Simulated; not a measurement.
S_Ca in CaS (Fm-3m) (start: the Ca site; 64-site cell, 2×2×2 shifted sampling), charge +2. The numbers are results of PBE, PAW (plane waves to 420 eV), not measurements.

```yaml
total_energy_of_the_defect_cell: -86235.6516 eV
total_energy_of_the_perfect_cell: -87144.3961 eV
"μ(Ca) in fcc Ca, atoms added −1": -1816.8597 eV
"μ(S) in S8 molecule in a box, atoms added +1": -902.0501 eV
"Δμ(Ca), Ca-rich": 0.000 eV
"Δμ(S), Ca-rich": -4.352 eV
valence-band maximum on the cell's zero: 5.878 eV
image_correction_with_alignment: 0.418 eV
fermi_level_above_the_maximum: 1.50 eV
```

### Question
Work out the formation energy.

### Answer
E_f = E(defect) − E(perfect) − Σ n μ + q (E_VBM + E_F) + E_corr = 908.745 − (910.457) + (14.755) + (0.418) = 13.46 eV.
